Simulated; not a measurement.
**Spinel ZnAl2O4**

Computed with r²SCAN (plane waves, PAW).

Settings: plane-wave cutoff 600 eV, 6×6×6 k mesh, finite displacements, scalar-relativistic PAW data made under PBE.

Cell: relaxed at this level.

```
Quantity                               Value
-------------------------------------  -----
high-frequency dielectric constant      3.22
dielectric constant ε0 (ions relaxed)   8.61
```

Cost on a shared machine: very roughly 14 core-minutes.
